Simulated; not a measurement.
# A self-consistent single point of ZnS (F-43m, 2 atoms in the cell) with the unnamed code

Computed with HSE06, default PAW files made with PBE (plane waves; the unnamed code).

Input as run:

Unnamed-code input:
```yaml
crystal:
  lattice:
    - [0.00000000, 2.67994700, 2.67994700]
    - [2.67994700, 0.00000000, 2.67994700]
    - [2.67994700, 2.67994700, 0.00000000]
  atoms:
    - { symbol: Zn, position: [0.00000000, 0.00000000, 0.00000000] }
    - { symbol: S, position: [0.25000000, 0.25000000, 0.25000000] }
basis:
  ecutwfc: 30.9 Ry
kpoints:
  mp_grid:
    grid: [6, 6, 6]
hamiltonian:
  xc: hse06
  pseudopotentials:
    kind: paw
scf:
  occupations:
    method: fixed
output:
  forces: true
  eigenvalues: true
  stress: true
```

Output (repeated stretches shortened):

```
WARN output.stress: scf.convergence.dr2_threshold = 1e-7 eV (the SCF's general default) is looser than the 2e-10 eV advised for a printed stress (1e-10 eV for …
WARN output.stress: scf.exx.energy_threshold = 1e-6 eV is looser than the 2e-8 eV advised for a stress under a hybrid functional (1e-8 eV for each atom of the …
WARN dft: RAYON_NUM_THREADS=1 ignored (pool sized by the plan → 1); use --threads N
Pseudopotentials: kind: paw
Pseudopotential: Zn, paw, valence charge 12
Pseudopotential: S, paw, valence charge 6
davidson cushion auto → on  (no smearing: the cushion is to keep the highest requested band from converging to the state above it …
Crystal: 2 atoms, lattice volume = 38.495 Å³
Basis set: ecut = 420.4159175005146 eV, 749 PW (Γ), exchange–correlation on 54×54×54 points (8 copies of the dense FFT grid, shifted against one another)
Bands: 13, of which v1, the nominal top of the filled ones, is band 9 counted from 1 (8 counted from 0)
Symmetry: 24 space group operations
Space group: F-43m (ITA 216), of the structure as read, at distance tolerance 3.4e-5 Å
k-points: 16 of 216 (time reversal used)
PAW frozen core: Zn, regenerated for the run's functional, and the local potential with it
PAW frozen core: S, regenerated for the run's functional, and the local potential with it
Initial density: superposition of atomic densities (neutral atoms: chi_scale 0, normalization atom), corrected by the library's trained network
Initial wavefunctions: pseudopotential atomic-orbital guess
Eigensolver: davidson
Functional: x = pbe(κ = 0.804, μ = 0.2195149727645171), c = pbe(β = 0.06672455060314922), warm-up for x = pbe(κ = 0.804, μ = 0.2195149727645171) + 0.25 (exact − pbe) at short range (hse, ω = 0.20786987370883472 Å⁻¹), c = pbe(β = [...]
   [... inner SCF lines left out ...]
SCF 1 stopped early in 2 iterations: F = -4222.711117 eV  dr2 = 4.49e-4
Functional: x = pbe(κ = 0.804, μ = 0.2195149727645171) + 0.25 (exact − pbe) at short range (hse, ω = 0.20786987370883472 Å⁻¹), c = pbe(β = 0.06672455060314922); HSE06 as pw.x's `hse` composes it (authors' and Libxc's form: `xc: wpbeh`)
Exchange kernel: α = 0.2500, screened, ω = 0.2079 Å⁻¹, Wigner–Seitz truncation, v(0) = 1046.2998 eV·Å³, q-mesh 6×6×6, nearest image of the exchange supercell L = 22.74 Å, pair-density grid 15×15×15, without the augmentation charges, whose exchange [...]
SCF 2 stopped early in 6 iterations: F = -4223.390237 eV  dr2 = 1.33e-6
hybrid outer 1: dexx = +1.042e-2 eV, tail = 4.12e-5 eV
Exchange kernel: α = 0.2500, screened, ω = 0.2079 Å⁻¹, Wigner–Seitz truncation, v(0) = 1046.2998 eV·Å³, q-mesh 6×6×6, nearest image of the exchange supercell L = 22.74 Å, pair-density grid 15×15×15, without the augmentation charges, whose exchange [...]
SCF 3 converged in 4 iterations: F = -4223.389663 eV  dr2 = 4.52e-9
hybrid outer 2: dexx = +8.485e-7 eV, tail = 2.24e-8 eV, Δε = 4.30e-3 eV (about 1.26e-4 eV left of the loop's levels)
hybrid SCF converged: 2 outer / 10 inner (+2 warm-up), last move |dexx| = 8.48e-7 eV, tail = 2.24e-8 eV
Stability not checked (fock_operator)
Free energy (F): -4223.389663 eV
Frozen-core exchange: fock
Harris-Foulkes:  -4223.389663 eV  (|F-HF|=7.48e-10)
Internal energy: -4223.389663 eV  (E = F + TS)
E sigma→0 (E₀):  -4223.389663 eV
Fermi energy:    5.371516 eV
--- Per-component energies (eV) ---
  E_band       = -22.784014
  E_kinetic    = 238.493000
  E_local      = -2035.022702  (includes V_loc(G=0)·N_el)
  E_nonlocal   = 647.100656
  E_hartree    = 856.471477
  E_xc         = -186.964499
  E_vxc        = -112.162705  (∫ρ·V_xc dr)
  E_exx        = -53.274571  (= α·E_x^exact, valence–valence)
  E_paw        = -2427.046752  (= ΣΔE_a)
  E_vpaw       = -367.586156  (= ΣTr[D̂ρ^β])
  E_aug_tail   = -0.000372  (compensation charges beyond the density's cutoff)
  E_ewald      = -1263.693219
  E_core_change = 0.547318  (= ΣΔE_core)
  E_smearing   = -0.000000  (= −TS)
  E_closure    = 0.000000  (closes the sum)
  Σ components = -4223.389663   (vs F -4223.389663, Δ=9.09e-13)
--- Forces (eV/Å), atoms counted from 1 ---
  atom   1  Zn     0.00000000    -0.00000000     0.00000000
  atom   2  S     -0.00000000     0.00000000    -0.00000000
  max |Σ_I F_I| component: 9.25e-17 eV/Å
--- Stress (GPa, compression-positive) ---
        2.965305       0.000000       0.000000
        0.000000       2.965305       0.000000
       -0.000000       0.000000       2.965305
  P = ⅓ Tr σ = 2.9653 GPa (29.653 kbar)
  The stress holds the Pulay correction. Without it, at fixed plane waves, as pw.x and ABINIT print it: P = 2.8524 GPa
--- Band table (eV; the first three rows and the last of 16) ---
  k-point 0: bands = ["-9.1218", "-2.6148", "-2.6148", "-2.6148", "-2.1466", "-2.1466", "5.3715", "5.3715", "5.3715", "8.8248", "13.0458", "13.0458", "13.0458"]
  k-point 1: bands = ["-8.8943", "-2.5803", "-2.5803", "-2.5764", "-2.1486", "-2.1486", "3.5756", "5.1025", "5.1025", "9.9412", "13.0434", "13.4854", "13.4854"]
  k-point 2: bands = ["-8.3808", "-2.5227", "-2.5227", "-2.3343", "-2.1369", "-2.1369", "1.0210", "4.6329", "4.6329", "10.1342", "13.7012", "13.7012", "14.6521"]
  k-point 15: bands = ["-7.7390", "-2.4559", "-2.3484", "-2.2418", "-2.1212", "-1.7199", "0.3757", "2.4516", "2.5200", "11.2475", "12.1184", "15.8350", "15.8654"]
```

The run converged, with 12 iterations in all over 3 SCF loops.

The starting cell comes from a database of computed structures (which also holds hypothetical and non-ambient phases and stackings), without a prior relaxation at this level. Its lattice was rescaled by a random factor within 2.5 % of one. The unnamed code's pressure includes its estimate of the finite-basis (Pulay) stress.
